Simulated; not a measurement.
Base system: a 16-atom supercell of LiF in the rock salt structure (space group Fm-3m, No. 225; a = 4.068 Å) at its relaxed geometry.

(Cell as relaxed with PBE.)

Levels (PAW): PBE (420 eV, scalar-relativistic without spin-orbit coupling); r2SCAN (500 eV, without spin-orbit coupling).

Each level relaxes its own structure.

One thing is altered: a neutral Li interstitial (started 1.44 Å from the nearest host atom), atoms relaxed at fixed cell, starting from a slightly rattled geometry.

| quantity | PBE | r2SCAN |
|---|---|---|
| largest displacement of a host atom from its site in the perfect cell | 0.28 Å | ___ |
| pressure | 15.7 GPa | ___ |
| final site of the added atom | 4 F at 1.75 Å (tetrahedral) | ___ |

Problem. What does r2SCAN give?

Solution. 
- largest displacement of a host atom from its site in the perfect cell, r2SCAN: 0.26 Å
- pressure, r2SCAN: 18.6 GPa
- final site of the added atom, r2SCAN: 4 F at 1.73 Å (tetrahedral)

PBE's pressure lies 2.82 GPa below r2SCAN's; both put the added atom on a tetrahedral site with 4 F neighbours. Neither level is exact; r2SCAN is the comparison here, not a measurement.

The cell is small, so the values are those of an ordered compound at a high defect concentration; dilute-limit values will differ. The mesh was chosen for an insulator and is coarse for the gapless case. Starting moments died away, wholly or in part, for Li interstitial (started 1.44 Å from the nearest host atom) and Li interstitial (started 1.41 Å from the nearest host atom); another magnetic solution may exist.
